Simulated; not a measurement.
The parent structure is CaS in the rock salt structure (space group Fm-3m, No. 225; a = 5.6332 Å). Axes: x, y, z lie along the cube axes.

Method: PBEsol (plane waves to 420 eV, PAW, no spin-orbit coupling).

For the base:

| Quantity | Result |
|---|---|
| Smallest direct gap | 3.00 eV |
| Valence-band top at Γ | 0.00, 0.00, 0.00 eV |

One thing is altered: compressive biaxial strain of 2.08 % in the plane normal to [111], as in epitaxy on a mismatched substrate; the out-of-plane cell vector and the atoms relax.

Problem. What happens to the smallest direct gap?

Solution. The smallest direct gap decreases by 0.15 eV (3.00 eV → 2.85 eV).

Problem. Estimate the effect on the energy relative to the base.

Solution. The energy increases by 7.3 meV/atom.

Problem. What does the calculation give for the ratio −ε⊥/ε∥ after the change?

Solution. The ratio −ε⊥/ε∥ amounts to 0.73.

Problem. How does this affect the valence-band top at Γ?

Solution. The valence-band top at Γ (three highest levels, from the VBM) changes from 0.00, 0.00, 0.00 eV to 0.00, 0.00, -0.20 eV.

No phonon test of stability was made.

The program is a code for electronic structure.
